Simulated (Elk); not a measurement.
## Several settings converged on Au (Fm-3m, 1 atom in the cell)

```
CELL_PARAMETERS angstrom
      0.00000     2.03388     2.03388
      2.03388     0.00000     2.03388
      2.03388     2.03388     0.00000
ATOMIC_POSITIONS crystal
  Au 0.00000 0.00000 0.00000
```

Base method: PBEsol, all-electron FP-LAPW, Elk's shipped species files, APW+lo basis with extra local orbitals (Elk).

Base settings: xctype = 22; rgkmax = 7.5; stype = 3; swidth = 0.00367493 Ha; ngridk = 8 8 8; gmaxvr = 14 1/bohr; nxlo = 2; lorbcnd = true; rmtscf = 0.91; lmaxi = 3.

Core times come from one kind of shared machine, to one figure; runs under 30 s give none.

**The k-point mesh at a smearing width of 0.02 eV**

In this ladder: swidth = 0.000734986 Ha.

Only quantities that move along the ladder and can be compared are tabulated.

| ngridk | free energy less the last step's (meV/atom) | core time / last (rough) |
|---|---|---|
| 5 5 5 | -116.02 | – |
| 6 6 6 | 78.62 | – |
| 7 7 7 | -57.28 | – |
| 9 9 9 | -26.40 | – |
| 10 10 10 | 23.23 | – |
| 15 15 15 | -1.35 | – |
| 18 18 18 | -1.42 | 0.4 |
| 22 22 22 | -1.56 | 0.4 |
| 27 27 27 | 0.00 | 1 |

Coarsest ngridk that holds the free energy within 5 meV/atom of the last step, with all finer ones: 15 15 15; the step before is off by 23 meV/atom.

**The width of Fermi-Dirac smearing**

In this ladder: ngridk = 13 13 13.

Narrow widths need finer meshes than wide ones, so the last steps can hold mesh noise.

Only quantities that move along the ladder and can be compared are tabulated; pressure and forces are left out, as mesh noise rules them at narrow widths.

```csv
swidth,free energy less the last step's (meV/atom),energy extrapolated to zero width less the last step's (meV/atom)
0.0367493 Ha,-662.34,132.53
0.0183747 Ha,-123.99,22.32
0.0110248 Ha,-38.36,3.45
0.00734986 Ha,-15.65,0.63
0.00367493 Ha,-3.12,-0.26
0.00183747 Ha,0.00,0.00
```

Widest swidth that holds the energy extrapolated to zero width within 2 meV/atom of the last step, with all finer ones: 0.00734986 Ha; the step before is off by 3.5 meV/atom.

Widest swidth that holds the free energy within 5 meV/atom: not settled: the last two steps still differ by 3.1 meV/atom, over half the tolerance, so the ladder does not show it.

The extrapolation to zero width removes most of the smearing's effect on the energy.

**The SCF threshold**

Moved along: epsengy.

The mesh stays at the base's, so the ladder's end is converged at best in this setting alone.

Only quantities that move along the ladder and can be compared are tabulated.

```csv
epspot,free energy less the last step's (meV/atom)
3.7e-05 Ha,1.62
3.7e-06 Ha,0.23
3.7e-07 Ha,0.01
3.7e-08 Ha,0.00
```

Coarsest epspot that holds the free energy within 1 meV/atom of the last step, with all finer ones: 3.7e-06 Ha; the step before is off by 1.6 meV/atom.

On the base run: the starting cell has typed, rounded lattice constants, without a prior relaxation at this level. Its lattice was rescaled by up to half a per cent. Values depend on the basis (sphere radii, cutoffs, local orbitals), which need not be converged.

Left out of this page: 2 runs of the series outside the window shown, repeating another row's setting, or not comparable; 6 runs of the series failed or unconverged.
